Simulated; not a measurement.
Response to strain in TiB2

Take TiB$_{2}$ (space group P6/mmm, No. 191; relaxed with 0.1 eV smearing) as the base.

```
CELL_PARAMETERS angstrom
      3.03238     0.00000     0.00000
     -1.51619     2.62612     0.00000
      0.00000     0.00000     3.22383
ATOMIC_POSITIONS crystal
  Ti 0.00000 0.00000 0.00000
  B  0.66667 0.33333 0.50000
  B  0.33333 0.66667 0.50000
```

Cartesian axes are those of the cell as printed.

Strains are applied to the cell and any free atomic positions relax.

All numbers come from PBE (PAW, no spin-orbit coupling).

Candidates:
(a) tensor shear ε_xz = +1.43 %
(b) tensor shear ε_xz = +2.00 %
(c) tensor shear ε_xz = +0.57 %
(d) tensor shear ε_xz = +1.71 %
(e) tensor shear ε_xz = +0.86 %

Notes on the quantities. energy relative to the base: free energy F.

### Question
Order them by energy relative to the base, lowest first.

### Answer
(c) tensor shear ε_xz = +0.57 % (+0.9 meV/atom), (e) tensor shear ε_xz = +0.86 % (+2.0 meV/atom), (a) tensor shear ε_xz = +1.43 % (+5.6 meV/atom), (d) tensor shear ε_xz = +1.71 % (+8.1 meV/atom), (b) tensor shear ε_xz = +2.00 % (+11 meV/atom)

Whether these cells are dynamically stable was not tested. All final runs are without spin polarisation.
